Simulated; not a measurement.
```xyz
20
Lattice="4.6965 0.0000 0.0000 0.0000 4.6965 0.0000 0.0000 0.0000 32.7120" Properties=species:S:1:pos:R:3 pbc="T T T"
Ga     0.0000     0.0000     0.0000
Sb     2.3482     0.0000     1.4545
In     2.3482     2.3482     3.1154
Sb     0.0000     2.3482     4.7692
In     0.0000     0.0000     6.4238
Sb     2.3482     0.0000     8.0790
In     2.3482     2.3482     9.7343
Sb     0.0000     2.3482    11.3898
In     0.0000     0.0000    13.0452
Sb     2.3482     0.0000    14.7006
In     2.3482     2.3482    16.3560
Sb     0.0000     2.3482    18.0114
In     0.0000     0.0000    19.6669
Sb     2.3482     0.0000    21.3222
In     2.3482     2.3482    22.9777
Sb     0.0000     2.3482    24.6330
In     0.0000     0.0000    26.2882
Sb     2.3482     0.0000    27.9428
In     2.3482     2.3482    29.5966
Sb     0.0000     2.3482    31.2575
```

The numbers are results of PBE (plane waves to 420 eV, PAW), not measurements. Scalar-relativistic, without spin–orbit coupling; with elements this heavy it can move edges by tenths of an eV. Its k-point mesh 7×7×1, Fermi–Dirac width 0.01 eV.

**Question.** This cell holds two materials in layers. Name them, and give its gap.

**Answer.** A (001) superlattice of 1 double layers of GaSb and 9 of InSb (both in the zinc blende type), in-plane lattice that of InSb; the cell holds Ga1Sb10In9.
strain of bulk GaSb held on this lattice, in plane and along the normal: +6.87 %, then -6.30 %
PBE gap of the superlattice over the mesh and listed points off it: under 0.05 eV
